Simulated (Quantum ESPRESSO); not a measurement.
Parameter sweep on a (100) slab of Mg2Sn (cut from a parent of space group no. 225; 6 atoms in the cell)

```yaml
crystal:
  lattice:
    - [4.78026, 0.00000, 0.00000]
    - [-4.78026, 4.78026, 0.00000]
    - [0.00000, 0.00000, 15.07020]
  atoms:
    - { symbol: Mg, position: [0.50000, 0.50000, 0.33178] }
    - { symbol: Mg, position: [0.50000, 0.00000, 0.33178] }
    - { symbol: Mg, position: [0.50000, 0.00000, 0.55607] }
    - { symbol: Mg, position: [0.50000, 0.50000, 0.55607] }
    - { symbol: Sn, position: [0.00000, 0.00000, 0.66822] }
    - { symbol: Sn, position: [0.00000, 0.50000, 0.44392] }
```

Base run A: PBE, GBRV 1.5 ultrasoft (PBE) pseudopotentials (Quantum ESPRESSO), self-consistent single point.

Its settings: ecutwfc = 40 Ry; ecutrho = 200 Ry; occupations = smearing; smearing = methfessel-paxton; degauss = 0.019992 Ry; potentials = {Mg: mg_pbe_v1.4.uspp.F.UPF, Sn: sn_pbe_v1.4.uspp.F.UPF}; K_POINTS = automatic 5 5 1 0 0 0; conv_thr = 1e-10 Ry; mixing_beta = 0.4.

The starting cell comes from a database of computed structures (which also holds hypothetical and non-ambient phases and stackings), without a prior relaxation at this level. The slab is cut from that crystal, and its faces are unrelaxed. The two faces of this cut differ, so the slab has a dipole. Run A has no dipole correction; in runs B to E the 2D truncation of the Coulomb interaction cuts off the periodic images along the normal, which needs enough vacuum to work.

ΔF is the free energy per atom less that of run A. 

Runs:
- B: vacuum of 15.1 angstrom (first run: 10 Å); assume_isolated: default → 2D
- C: vacuum of 19.1 angstrom (first run: 10 Å); assume_isolated: default → 2D
- D: vacuum of 23.1 angstrom (first run: 10 Å); assume_isolated: default → 2D
- E: vacuum of 29.1 angstrom (first run: 10 Å); assume_isolated: default → 2D

```csv
run,ΔF (meV/atom),largest force (eV/Å)
A,0.00,0.619
B,4.8,0.608
C,2.7,0.608
D,2.6,0.607
E,2.6,0.607
```

Run D against A: The free energy rises by 2.6 meV/atom and the largest force goes from 0.619 to 0.607 eV/Å.

Run B against A: The free energy goes up by 4.8 meV/atom (not yet converged with the vacuum under the 2D truncation: runs C to E give 2.6 to 2.7) and the largest force goes from 0.619 to 0.608 eV/Å.

Run C against A: The free energy rises by 2.7 meV/atom and the largest force goes from 0.619 to 0.608 eV/Å.
